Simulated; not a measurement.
Electronic density of states of amorphous zirconia (Zr$_{24}$O$_{48}$), density 5.22 g/cm³, on a 2×2×2 Γ-centred mesh with a Gaussian width of 0.1 eV; energies count from the Fermi level, whose place inside the gap is arbitrary. Cell and mesh are small, so fine structure isn't converged. The numbers are results of PBE, scalar-relativistic without spin-orbit coupling (plane waves to 420 eV, PAW), not measurements. Sampling: a 2×2×2 Γ-centred mesh; Fermi-Dirac width 0.02 eV; no spin polarisation. At PBE the levels at the filled edge of the gap are localised (band-tail or defect states).

Preparation: random packing, a CHGNet melt and quench, and a DFT relaxation. O atoms were pushed apart under 1.9 Å during the dynamics, to hinder bonds among them. The hot cell started wider than the set density and was brought back towards it in steps. It is the lowest in DFT energy of 2 quenches. It is a model cell: composition and starting density were chosen by hand, and all elements were melted together. No dispersion term was used. A short ab initio anneal came between quench and relaxation. Its density started from a set value of 4.92 and ended at 5.22 g/cm³. The simulated quench (nominally 240 K/ps over its main leg) is rapid and tends to freeze in more defects than a deposited or slowly cooled glass has. Values belong to this one cell and scatter from quench to quench. The volume was free in the relaxation, at fixed shape. Stress components on the final sampling reach 2.1 GPa.

| E - EF (eV) | states/(eV atom) |
|---|---|
| -12.00 | 0.00 |
| -11.90 | 0.00 |
| -11.80 | 0.00 |
| -11.70 | 0.00 |
| -11.60 | 0.00 |
| -11.50 | 0.00 |
| -11.40 | 0.00 |
| -11.30 | 0.00 |
| -11.20 | 0.00 |
| -11.10 | 0.00 |
| -11.00 | 0.00 |
| -10.90 | 0.00 |
| -10.80 | 0.00 |
| -10.70 | 0.00 |
| -10.60 | 0.00 |
| -10.50 | 0.00 |
| -10.40 | 0.00 |
| -10.30 | 0.00 |
| -10.20 | 0.00 |
| -10.10 | 0.00 |
| -10.00 | 0.00 |
| -9.90 | 0.00 |
| -9.80 | 0.00 |
| -9.70 | 0.00 |
| -9.60 | 0.00 |
| -9.50 | 0.00 |
| -9.40 | 0.00 |
| -9.30 | 0.00 |
| -9.20 | 0.00 |
| -9.10 | 0.00 |
| -9.00 | 0.00 |
| -8.90 | 0.00 |
| -8.80 | 0.00 |
| -8.70 | 0.00 |
| -8.60 | 0.00 |
| -8.50 | 0.00 |
| -8.40 | 0.00 |
| -8.30 | 0.00 |
| -8.20 | 0.00 |
| -8.10 | 0.00 |
| -8.00 | 0.00 |
| -7.90 | 0.00 |
| -7.80 | 0.00 |
| -7.70 | 0.00 |
| -7.60 | 0.00 |
| -7.50 | 0.00 |
| -7.40 | 0.00 |
| -7.30 | 0.00 |
| -7.20 | 0.00 |
| -7.10 | 0.00 |
| -7.00 | 0.00 |
| -6.90 | 0.00 |
| -6.80 | 0.00 |
| -6.70 | 0.03 |
| -6.60 | 0.17 |
| -6.50 | 0.36 |
| -6.40 | 0.46 |
| -6.30 | 0.61 |
| -6.20 | 0.77 |
| -6.10 | 0.86 |
| -6.00 | 0.92 |
| -5.90 | 0.94 |
| -5.80 | 0.98 |
| -5.70 | 0.95 |
| -5.60 | 0.92 |
| -5.50 | 0.90 |
| -5.40 | 0.83 |
| -5.30 | 0.85 |
| -5.20 | 0.86 |
| -5.10 | 0.83 |
| -5.00 | 0.82 |
| -4.90 | 0.87 |
| -4.80 | 0.88 |
| -4.70 | 0.84 |
| -4.60 | 0.83 |
| -4.50 | 0.83 |
| -4.40 | 0.85 |
| -4.30 | 0.87 |
| -4.20 | 0.92 |
| -4.10 | 0.93 |
| -4.00 | 0.90 |
| -3.90 | 0.92 |
| -3.80 | 0.95 |
| -3.70 | 0.93 |
| -3.60 | 0.95 |
| -3.50 | 1.01 |
| -3.40 | 1.04 |
| -3.30 | 1.05 |
| -3.20 | 1.00 |
| -3.10 | 0.95 |
| -3.00 | 0.96 |
| -2.90 | 0.98 |
| -2.80 | 0.94 |
| -2.70 | 0.96 |
| -2.60 | 0.98 |
| -2.50 | 0.93 |
| -2.40 | 0.90 |
| -2.30 | 0.80 |
| -2.20 | 0.61 |
| -2.10 | 0.46 |
| -2.00 | 0.31 |
| -1.90 | 0.26 |
| -1.80 | 0.21 |
| -1.70 | 0.12 |
| -1.60 | 0.02 |
| -1.50 | 0.00 |
| -1.40 | 0.00 |
| -1.30 | 0.00 |
| -1.20 | 0.00 |
| -1.10 | 0.00 |
| -1.00 | 0.00 |
| -0.90 | 0.00 |
| -0.80 | 0.00 |
| -0.70 | 0.00 |
| -0.60 | 0.00 |
| -0.50 | 0.00 |
| -0.40 | 0.00 |
| -0.30 | 0.00 |
| -0.20 | 0.00 |
| -0.10 | 0.00 |
| 0.00 | 0.00 |
| 0.10 | 0.00 |
| 0.20 | 0.00 |
| 0.30 | 0.00 |
| 0.40 | 0.00 |
| 0.50 | 0.00 |
| 0.60 | 0.00 |
| 0.70 | 0.00 |
| 0.80 | 0.00 |
| 0.90 | 0.00 |
| 1.00 | 0.00 |
| 1.10 | 0.00 |
| 1.20 | 0.00 |
| 1.30 | 0.00 |
| 1.40 | 0.00 |
| 1.50 | 0.00 |
| 1.60 | 0.03 |
| 1.70 | 0.12 |
| 1.80 | 0.20 |
| 1.90 | 0.32 |
| 2.00 | 0.45 |
| 2.10 | 0.54 |
| 2.20 | 0.63 |
| 2.30 | 0.66 |
| 2.40 | 0.65 |
| 2.50 | 0.69 |
| 2.60 | 0.77 |
| 2.70 | 0.81 |
| 2.80 | 0.81 |
| 2.90 | 0.77 |
| 3.00 | 0.77 |
| 3.10 | 0.82 |
| 3.20 | 0.87 |
| 3.30 | 0.88 |

The level gap on this mesh is 3.40 eV; the broadening fills part of it in the curve.
